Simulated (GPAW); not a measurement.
## Short convergence ladders for Be (P-3m1, 2 atoms in the cell)

```
Be
1.0
    1.13928    -1.97328     0.00000
    1.13928     1.97328     0.00000
    0.00000     0.00000     3.56210
Be
2
Direct
  0.33333   0.66667   0.26404
  0.66667   0.33333   0.75000
```

Base method: PBE, LCAO dzp, GPAW PAW datasets PBE (gpaw-data 1.0.1) (GPAW 25.7.0).

Base settings: mode = lcao; h = 0.18 Å; basis = dzp; xc = PBE; kpts = 6 6 3; mesh shift (steps) = 0 0 0; occupations.name = fermi-dirac; occupations.width = 0.1 eV; convergence.forces = 0.001 eV/Å; symmetry.symmorphic = false.

Core times come from one kind of shared machine, to one figure; runs under 30 s give none.

**The real-space grid spacing h**

The second cell is the first with its lattice scaled by 0.98.

The mesh stays at the base's, so the ladder's end is converged at best in this setting alone.

Only quantities that move along the ladder and can be compared are tabulated.

```csv
h,free energy less the last step's (meV/atom),energy of the compressed cell less the first (meV/atom),largest difference of a force vector from the last step's (eV/Å),core time / last (rough)
0.255 Å,23.00,10.96,0.002,–
0.201 Å,15.61,11.44,0.010,–
0.164 Å,1.66,12.51,0.002,0.3
0.147 Å,1.31,12.61,0.001,0.4
0.127 Å,0.04,12.66,0.002,0.7
0.116 Å,0.00,12.66,0.000,1
```

Coarsest h that holds the free energy within 0.5 meV/atom of the last step, with all finer ones: 0.127 Å; the step before is off by 1.3 meV/atom.

Coarsest h that holds the forces within 0.005 eV/Å of the last step, with all finer ones: 0.164 Å, at about 0.3 of the last step's time; the step before is off by 0.010 eV/Å.

Coarsest h that holds the energy of the compressed cell less the first within 0.2 meV/atom of the last step, with all finer ones: 0.164 Å, at about 0.3 of the last step's time; the step before is off by 1.2 meV/atom.

The energy difference between the two cells stays within 1 meV/atom of the last step's from 0.164 Å on, the total only from 0.127 Å on: much of the error is common to both cells and cancels.

**The setting basis**

Moved along: basis.

The second cell is the first with its lattice scaled by 0.98.

The mesh stays at the base's, so the ladder's end is converged at best in this setting alone.

The sets are ordered by size and need not be nested.

Only quantities that move along the ladder and can be compared are tabulated.

```csv
basis (functions),free energy less the last step's (meV/atom),energy of the compressed cell less the first (meV/atom),largest difference of a force vector from the last step's (eV/Å)
sz(dzp) (2),7329.18,553.52,0.542
dz(dzp) (4),5134.14,482.02,0.747
szp(dzp) (8),80.67,27.03,0.011
dzp (10),0.00,12.51,0.000
```

Coarsest basis (functions) that holds the forces within 0.02 eV/Å: not settled: the last two steps still differ by 0.011 eV/Å, over half the tolerance, so the ladder does not show it.

Coarsest basis (functions) that holds the free energy within 5 meV/atom: not settled: the last two steps still differ by 81 meV/atom, over half the tolerance, so the ladder does not show it.

Coarsest basis (functions) that holds the energy of the compressed cell less the first within 2 meV/atom: not settled: the last two steps still differ by 15 meV/atom, over half the tolerance, so the ladder does not show it.

On the base run: the starting cell has typed, rounded lattice constants, without a prior relaxation at this level. Its lattice was rescaled by up to half a per cent. One atom was moved a little off its site on purpose. Values carry the incompleteness of an atom-centred basis. Without a gap this mesh is coarse (it stands for a supercell whose shortest vector is 11 Å).

Left out of this page: 10 runs of the series outside the window shown, repeating another row's setting, or not comparable.
